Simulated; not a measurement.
Ca(OH)2, pressure series

The reference is Ca(OH)2 (space group P-3m1, No. 164; a = 3.561 Å, c = 4.768 Å; layered).

Cell and atoms are relaxed at each pressure.

The values are results of PBEsol (plane waves to 420 eV, PAW, no spin-orbit coupling), not measurements.

```json
[
 {"variant": "base", "band gap": "4.19 eV", "density": "2.35 g/cm³"},
 {"variant": "pressure −2 GPa", "band gap": "3.86 eV", "density": "2.14 g/cm³"},
 {"variant": "pressure −1 GPa", "band gap": "…", "density": "…"},
 {"variant": "pressure 3 GPa", "band gap": "4.46 eV", "density": "2.51 g/cm³"},
 {"variant": "pressure 7 GPa", "band gap": "4.72 eV", "density": "2.67 g/cm³"},
 {"variant": "pressure 15 GPa", "band gap": "5.12 eV", "density": "2.90 g/cm³"},
 {"variant": "pressure 30 GPa", "band gap": "4.92 eV", "density": "3.21 g/cm³"},
 {"variant": "pressure 50 GPa", "band gap": "4.47 eV", "density": "3.53 g/cm³"},
 {"variant": "pressure 75 GPa", "band gap": "4.04 eV", "density": "3.85 g/cm³"},
 {"variant": "pressure 100 GPa", "band gap": "3.75 eV", "density": "4.14 g/cm³"}
]
```

Problem. Some entries are withheld; estimate them.

Solution. 
- pressure −1 GPa, band gap: 4.07 eV
- pressure −1 GPa, density: 2.27 g/cm³

Load acts through the strain it causes; cell and atoms are relaxed under it. No phonon test of stability was made. Competing high-pressure phases were not computed. No dispersion term is included in the PBEsol runs.

The program is an electronic-structure code.
